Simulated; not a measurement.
Density of states of SnSe₂ (P-3m1) above the conduction band minimum, the program with HSE06, rigid bands; cell volume 71.6 Å³.

(energy from edge (eV), 10⁻³ states/eV/cell): (0.006, 30.3); (0.031, 69.9); (0.056, 95.6); (0.081, 117); (0.106, 137); (0.131, 154); (0.156, 171); (0.181, 195); (0.206, 242); (0.231, 274); (0.256, 304); (0.281, 332); (0.319, 375); (0.344, 404); (0.369, 433); (0.394, 464); (0.419, 502); (0.444, 554); (0.469, 574); (0.494, 593); (0.519, 616); (0.544, 636); (0.569, 660); (0.594, 683)

### Question
What effective density of states at 300 K does this give (∫ g(E) exp(−E/k_BT) dE, both spins, divided by the cell's size)?

### Answer
2.1e19 cm⁻³, a density-of-states mass of 0.88 mₑ, valleys and band degeneracy included.

Spin-orbit coupling is left out. Geometry: cell and atoms relaxed with PBEsol+D3(BJ).

Formula and space group known from diffraction (Crystallography Open Database), not checked to be the room-temperature form: SnSe2 (P-3m1). PBEsol with a dispersion correction tends to overbind, so the cell can be several per cent short, in bad cases over ten, which usually narrows a gap: SnSe2 (P-3m1).
